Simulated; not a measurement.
Structures of equal composition on the (100) surface of silicon (Si plane on top): 1x1 symmetric dihydride; 1x1 canted dihydride. The slabs share one bottom face, and each structure is named by its start. These are constructed structures in small cells; real faces may alloy, dewet or reconstruct in larger ones, and not all known structures of the face are among them. Slabs of about 11 Å, Fermi-Dirac smearing of 0.025 eV. Bottom of the slabs: dihydride, held. Relaxed from the named starts with such symmetry as they have, on meshes of like density; energies extrapolated to zero smearing; no spin polarisation, no spin-orbit coupling, no U.

Computed with HSE06, at the PBE geometry (plane waves to 420 eV, PAW).

Rank these by energy per 1x1 cell (lowest first), as HSE06, at the PBE geometry gives it.

1x1 canted dihydride (0.000 eV, gap 1.81 eV on the mesh), 1x1 symmetric dihydride (0.160 eV, gap 1.82 eV on the mesh)
